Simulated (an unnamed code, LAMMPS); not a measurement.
**Amorphous Si, 1000 atoms, melt quenched at 30 K/ps, density 0.99 of the crystal's**

Cell 27.44 × 27.44 × 27.44 Å, Si1000, 1000 atoms. Prepared with EDIP (Si.edip) (LAMMPS): melt at 3000 K, cooled from 1700 to 500 K at 30 K/ps at fixed volume, minimised. 

That structure was relaxed on with PBE, support functions at accuracy medium on the grid of 420 eV run with the unnamed code. Basis: localised support functions (accuracy medium) on a full density matrix. k-points: zone centre alone; occupations: Fermi-Dirac, 0.030 eV; spin polarisation not allowed. Spin-orbit coupling is left out.

Geometry partly relaxed: the largest remaining force component is 0.648 eV/Å.

Q: What does DFT change in the classical structure?

A: The energy falls by 51.7 meV an atom over 18 steps; atoms move by 0.357 Å root mean square, 1.96 Å at most.
```
quantity                                                     classical minimum  after DFT steps
-----------------------------------------------------------  -----------------  ---------------
2-fold atoms (%)                                                           0.0              0.1
3-fold atoms (%)                                                           0.0              1.8
4-fold atoms (%)                                                          79.6             85.7
5-fold atoms (%)                                                          20.4             12.0
6-fold atoms (%)                                                           0.0              0.4
spread of bond angles (°)                                                 19.0             17.0
energy over the crystal(s), each by its own level (eV/atom)              0.266            0.276
```
